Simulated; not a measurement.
In a bare NiAl wire along [100], square section, 8 atoms a period, spin-degenerate bands cross the Fermi level 4 times between Γ and the zone edge.

These are PBE (plane waves to 420 eV, PAW) values and carry that method's errors. Mesh 1×1×22. No spin polarisation, so a magnetic state wasn't tested. One-dimensional cell, images about 11 Å apart. An idealised model, cut from the bulk lattice and relaxed: its period is 2.61 Å, against 2.89 Å in bulk NiAl. It keeps the symmetry and the number of atoms a period of its start, so it need not be a minimum against all distortions.

Task: What are the conductance and the two-terminal resistance of a perfect, endless piece?

Result: Each crossing on the half of the zone with k > 0 has a partner at −k, so it gives one mode in each direction. Counting spin there are 8 modes, each carrying e²/h = 38.74 μS. G = 8 × 38.74 = 309.9 μS and R = 1/G = 3.23 kΩ, whatever the length. Scattering by phonons, roughness and contacts can only raise R.
